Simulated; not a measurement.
## A self-consistent single point of KF (I4mm, 2 atoms in the cell) with the unnamed code

Method: PBE (plane waves, PAW; the unnamed code).

Input:

Unnamed-code input:
```yaml
crystal:
  lattice:
    - [0.000000, 2.688375, 2.688375]
    - [2.688375, 0.000000, 2.688375]
    - [2.688375, 2.688375, 0.000000]
  atoms:
    - { symbol: K, position: [0.009299, 0.009299, -0.009299] }
    - { symbol: F, position: [0.500000, 0.500000, 0.500000] }
basis:
  ecutwfc: 30.9 Ry
kpoints:
  mp_grid: { grid: [8, 8, 8] }
hamiltonian:
  xc: pbe
  pseudopotentials: { kind: paw }
scf:
  occupations: { method: fermi_dirac, width: 0.0037 Ry }
output:
  forces: true
  eigenvalues: true
  stress: true
```

The program printed (abridged):

```
WARN dft: RAYON_NUM_THREADS=1 ignored (pool sized by the plan → 1); use --threads N
Pseudopotentials: kind: paw
Pseudopotential: K, paw, valence charge 9
Pseudopotential: F, paw, valence charge 7
Crystal: 2 atoms, lattice volume = 38.860 Å³
Basis set: ecut = 420.4159175005146 eV, 749 PW (Γ), exchange–correlation on 54×54×54 points (8 copies of the dense FFT grid, shifted against one another)
Bands: 12, of which v1, the nominal top of the filled ones, is band 8 counted from 1 (7 counted from 0)
Symmetry: 8 space group operations
Space group: I4mm (ITA 107), of the structure as read, at distance tolerance 3.4e-5 Å
k-points: 59 of 512 (time reversal used)
Initial density: superposition of atomic densities (neutral atoms: chi_scale 0, normalization atom), corrected by the library's trained network
Initial wavefunctions: pseudopotential atomic-orbital guess
Eigensolver: davidson
Functional: x = pbe(κ = 0.804, μ = 0.2195149727645171), c = pbe(β = 0.06672455060314922)
SCF iter   1: F=—  HF=-2348.799121 eV  |F-HF|=—  |Δ(HF+E_count)|=         —  Δρ=6.70e-4  dr2=8.63e-5  ethr=1.77e-3  ⟨swp⟩=5.8  Hψ=4539  notcnv=0
all-band conjugate gradients solve this SCF's bands
preconditioner: auto → none
SCF iter   2: F=—  HF=-2348.799090 eV  |F-HF|=—  |Δ(HF+E_count)|=   3.08e-5  Δρ=1.04e-3  dr2=3.20e-4  ethr=5.39e-7  ⟨swp⟩=2.1  Hψ=1671  notcnv=0
SCF iter   3: F=—  HF=-2348.799035 eV  |F-HF|=—  |Δ(HF+E_count)|=   5.52e-5  Δρ=4.15e-4  dr2=5.81e-5  ethr=5.39e-7  ⟨swp⟩=2.0  Hψ=1121  notcnv=0
SCF iter   4: F=—  HF=-2348.799058 eV  |F-HF|=—  |Δ(HF+E_count)|=   2.30e-5  Δρ=2.10e-4  dr2=1.19e-5  ethr=3.63e-7  ⟨swp⟩=2.0  Hψ=1121  notcnv=0
SCF iter   5: F=—  HF=-2348.799060 eV  |F-HF|=—  |Δ(HF+E_count)|=   1.41e-6  Δρ=1.58e-4  dr2=7.40e-6  ethr=7.43e-8  ⟨swp⟩=1.0  Hψ=708  notcnv=0
SCF iter   6: F=—  HF=-2348.799058 eV  |F-HF|=—  |Δ(HF+E_count)|=   1.34e-6  Δρ=8.11e-5  dr2=2.01e-6  ethr=4.63e-8  ⟨swp⟩=1.0  Hψ=708  notcnv=0
SCF iter   7: F=-2348.799058 eV  HF=-2348.799058 eV  |F-HF|=4.82e-8  |Δ(HF+E_count)|=   4.89e-7  Δρ=1.34e-5  dr2=5.68e-8  ethr=6.25e-10  ⟨swp⟩=3.0  Hψ=2701  notcnv=0
SCF 1 converged in 7 iterations: F = -2348.799058 eV  dr2 = 5.68e-8
SCF converged after 7 iterations
Free energy (F): -2348.799058 eV
Harris-Foulkes:  -2348.799058 eV  (|F-HF|=4.82e-8)
Internal energy: -2348.799058 eV  (E = F + TS)
E sigma→0 (E₀):  -2348.799058 eV
Fermi energy:    4.485380 eV
--- Per-component energies (eV) ---
  E_band       = -127.571182
  E_kinetic    = 462.094058
  E_local      = -1120.860318  (includes V_loc(G=0)·N_el)
  E_nonlocal   = 85.931266
  E_hartree    = 404.465660
  E_xc         = -216.399802
  E_vxc        = -268.991734  (∫ρ·V_xc dr)
  E_paw        = -982.165862  (= ΣΔE_a)
  E_vpaw       = -94.671664  (= ΣTr[D̂ρ^β])
  E_aug_tail   = 0.002065  (compensation charges beyond the density's cutoff)
  E_ewald      = -981.866123
  E_smearing   = -0.000000  (= −TS)
  E_closure    = -0.000000  (closes the sum)
  Σ components = -2348.799058   (vs F -2348.799058, Δ=0.00e0)
--- Forces (eV/Å), atoms counted from 1 ---
  atom   1  K     -0.00000000     0.00000000    -0.07321894
  atom   2  F      0.00000000    -0.00000000     0.07324171
  max |Σ_I F_I| component: 2.28e-5 eV/Å
--- Stress (GPa, compression-positive) ---
        0.745734       0.000000       0.000000
        0.000000       0.745734       0.000000
        0.000000      -0.000000       0.864326
  P = ⅓ Tr σ = 0.7853 GPa (7.853 kbar)
  The stress holds the Pulay correction. Without it, at fixed plane waves, as pw.x and ABINIT print it: P = 0.4910 GPa
--- Band table (eV; the first three rows and the last of 59) ---
  k-point 0: bands = ["-24.8392", "-17.3102", "-8.1028", "-8.1027", "-8.1027", "1.3322", "1.3322", "1.3331", "7.4192", "11.9590", "11.9624", "11.9624"]
  k-point 1: bands = ["-24.8266", "-17.3216", "-8.1422", "-8.1081", "-8.1080", "1.1960", "1.2821", "1.2834", "7.8445", "11.7154", "12.1615", "12.1630"]
  k-point 2: bands = ["-24.7961", "-17.3492", "-8.2360", "-8.1209", "-8.1208", "0.9085", "1.1634", "1.1646", "8.9093", "11.3688", "12.6561", "12.6569"]
  k-point 58: bands = ["-24.7329", "-17.3248", "-8.6266", "-8.3016", "-8.3016", "1.1176", "1.2741", "1.2741", "9.5325", "11.5357", "12.9906", "14.7401"]
```

The run converged in 7 iterations.

The starting cell has typed, rounded lattice constants, without a prior relaxation at this level. Its lattice was rescaled by up to half a per cent. One atom was moved a little off its site on purpose. The unnamed code's pressure includes its estimate of the finite-basis (Pulay) stress.
